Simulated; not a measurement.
The reference is ZrO₂ (space group P4_2/nmc, No. 137; a = 3.621 Å, c = 5.284 Å). Axes: x, y, z lie along a, b, c of the conventional cell.

Levels (PAW, earlier PAW set): PBE (420 eV, without spin-orbit coupling); r2SCAN (500 eV, no spin-orbit coupling).

Its gap is 4.04 eV with PBE and 4.58 eV with r2SCAN.

It is then changed as follows: the cell is stretched by 2.10 % along y with no lateral relaxation, atoms relaxed at fixed cell.

With PBE the gap becomes 3.87 eV.

Task: If the r2SCAN correction stayed the same, what would the r2SCAN gap be, and what does the r2SCAN run give?

Result: A rigid correction of +0.54 eV gives 4.41 eV. The r2SCAN run gives 4.40 eV, so the two effects roughly add.

Single points use the geometry relaxed with PBE. The cells carry an imposed strain or load. Stability against distortions was not tested. This is not the structure that ZrO2 has at room temperature and ambient pressure.
